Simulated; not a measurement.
Run on YB₂ (P6/mmm, lowered to P6mm by the displaced Y atom at the start; 3 atoms in the cell): relaxation of the atoms.

Level of theory: LDA (PW92), default PAW files made with PBE (plane waves).

The change in words: one atom moved by 0.15 angstrom; relax: default → atoms; relax.f_tol: default → 0.002 eV/Å. Reference geometry:
```xyz
3
Lattice="3.3173 0.0000 0.0000 -1.6587 2.8729 0.0000 0.0000 0.0000 3.8818" Properties=species:S:1:pos:R:3 pbc="T T T"
Y      0.0000     0.0000     0.0000
B      0.0000     1.9153     1.9409
B      1.6587     0.9576     1.9409
```

Reference input (self-consistent single point, DFT, LDA (PW92), plane waves, default PAW files made with PBE): basis.ecutwfc = 420 eV; kpoints.mp_grid.grid = 11 11 9; hamiltonian.xc = lda; hamiltonian.pseudopotentials = {kind: paw} (the program's default PAW files); scf.occupations.method = fermi_dirac; scf.occupations.width = 0.1 eV. This run's input differs from it in these lines:

```diff
@@ -7,3 +7,3 @@
   atoms:
-    - { symbol: Y, position_ang: [0.000000, 0.000000, 0.000000] }
+    - { symbol: Y, position_ang: [0.000000, 0.000000, 0.150001] }
     - { symbol: B, position_ang: [-0.000002, 1.915270, 1.940906] }
@@ -19,2 +19,4 @@
   occupations: { method: fermi_dirac, width: 0.1 eV }
+relax:
+  f_tol: 0.002
 output:
```

Log, with long lists cut:

```
   [... SCF lines of the steps left out ...]
relax step   1: F+E_penalty+E_count = -4046.87674436 eV  Δ(F+E_penalty+E_count) = +0.000e0 eV  max|allowed force component| = 1.040e0 eV/Å  Δτ_max = 0.0000 Å  (7 SCF iters, dr2 threshold 1.00e-7 eV, accepted)
relax step   2: F+E_penalty+E_count = -4046.94088650 eV  Δ(F+E_penalty+E_count) = -6.414e-2 eV  max|allowed force component| = 4.403e-1 eV/Å  Δτ_max = 0.1423 Å  (6 SCF iters, dr2 threshold 6.76e-5 eV, accepted)
relax step   3: F+E_penalty+E_count = -4046.95484661 eV  Δ(F+E_penalty+E_count) = -1.396e-2 eV  max|allowed force component| = 3.494e-3 eV/Å  Δτ_max = 0.0419 Å  (5 SCF iters, dr2 threshold 1.21e-5 eV, accepted)
relax step   4: F+E_penalty+E_count = -4046.95484681 eV  Δ(F+E_penalty+E_count) = -2.004e-7 eV  max|allowed force component| = 3.534e-3 eV/Å  Δτ_max = 0.0000 Å  (3 SCF iters, accepted)
relax step   5: F+E_penalty+E_count = -4046.95484771 eV  Δ(F+E_penalty+E_count) = -8.985e-7 eV  max|allowed force component| = 3.239e-5 eV/Å  Δτ_max = 0.0003 Å  (4 SCF iters, accepted)
the relaxation is at rest under the 12 symmetry operations that the run kept from its start: a minimum is not shown …
Stability not checked: this state was not tested for a lower state beside it, because too few of the mixer's solves of this state at the end of the SCF gave a …
Free energy (F): -4046.954848 eV
Internal energy: -4046.920825 eV  (E = F + TS)
E sigma→0 (E₀):  -4046.937836 eV
Entropy (-TS):   -0.034023 eV (-11.341 meV/atom)
Fermi energy:    11.483729 eV
--- Forces (eV/Å), atoms counted from 1 ---
  atom   1  Y      0.00000000    -0.00000000    -0.00003098
   [... lines left out ...]
  F+E_penalty+E_count = -4046.95484771 eV   max|allowed force component| = 3.239e-5 eV/Å
  atoms:
    - { symbol: Y, position: [-1.5973501970828546e-34, 1.1917820265351554e-34, 0.012881551234716715] }
    - { symbol: B, position: [0.3333333333333333, 0.6666666666666666, 0.5128802270484071] }
    - { symbol: B, position: [0.6666666666666666, 0.3333333333333333, 0.5128802270484071] }
```

The run converged. 

Summary of the result:
- Free energy E − TS (on the zero of these files): -4046.9548 eV
- Fermi level (on the code's own zero): 11.48 eV
- Pressure: -10.27 GPa
- Relaxation steps: 5

The starting cell comes from a database of computed structures (which also holds hypothetical and non-ambient phases and stackings), without a prior relaxation at this level. Its lattice was rescaled by up to half a per cent. For this run, on top of that: one atom moved by 0.15 angstrom. The relaxation keeps the symmetry of its start, so its end need not be a minimum. The program's pressure includes its estimate of the finite-basis (Pulay) stress.

Keys are those of the program.
